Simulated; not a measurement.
Base system: LiTaO3 (space group R3c, No. 161).

```
CELL_PARAMETERS angstrom
      2.56833     1.48282     4.60031
     -2.56833     1.48282     4.60031
      0.00000    -2.96565     4.60031
ATOMIC_POSITIONS crystal
  Li 0.70482 0.70482 0.70482
  Li 0.20482 0.20482 0.20482
  Ta 0.98786 0.98786 0.98786
  Ta 0.48786 0.48786 0.48786
  O  0.62250 0.87186 0.26267
  O  0.87186 0.26267 0.62250
  O  0.26267 0.62250 0.87186
  O  0.76267 0.37186 0.12250
  O  0.37186 0.12250 0.76267
  O  0.12250 0.76267 0.37186
```

Cartesian axes are those of the cell as printed.

Method: plane-wave PAW DFT at the r2SCAN level (unnamed code 500 eV), no SOC.

For the base:

The pressure comes out as 0.00 GPa and the shortest interatomic distance is 3.610 bohr.

One thing is altered: tensile biaxial strain of 2.44 % in the plane normal to [001], as in epitaxy on a mismatched substrate; the out-of-plane cell vector and the atoms relax.

Question: Estimate the effect on the out-of-plane strain.

Answer: The out-of-plane strain is -1.35 %.

Question: How does this affect the pressure?

Answer: The pressure (mean of the normal stresses, compression positive) goes from zero to -3.58 GPa.

Question: Estimate the effect on the shortest interatomic distance.

Answer: The shortest interatomic distance rises by 0.013 bohr to 3.623 bohr.

Whether these cells are dynamically stable was not tested.
